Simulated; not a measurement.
Band offset of BeSe/ZnS (001) on BeSe by the potential line-up, from a (001) superlattice of 7 double layers of BeSe and 13 of ZnS (both in the zinc blende type), in-plane lattice that of BeSe; the cell holds Be7Se7Zn13S13; its two interfaces are unlike, and offsets are their mean. Offsets are the edge of ZnS less that of BeSe.

Values marked by level come from PBE (plane waves to 420 eV, PAW); HSE06 (plane waves to 420 eV, PAW). Geometries and values that name no level are of the first. Scalar-relativistic, without spin–orbit coupling; PBE gaps are too small against experiment. Its k-point mesh 7×7×1, Fermi–Dirac width 0.01 eV. HSE06 ran on meshes of its own (6×6×4); its edges and gaps are taken over the mesh and over extra points off it, mostly where PBE has its edges.

```
quantity (eV)                                         BeSe    ZnS
---------------------------------------------------  -----  -----
valence edge over the bulk's mean potential (HSE06)  1.231  2.048
conduction edge over the same (HSE06)                4.740  5.297
```

In the superlattice the mean electrostatic potential energy in ZnS lies -1.109 eV against that in BeSe (PBE).

Task: Work out the offsets and the type of alignment.

Result: Valence: 2.048 − (1.231) + (-1.109) = -0.292 eV. Conduction: 5.297 − (4.740) + (-1.109) = -0.552 eV. The junction is type II (staggered).
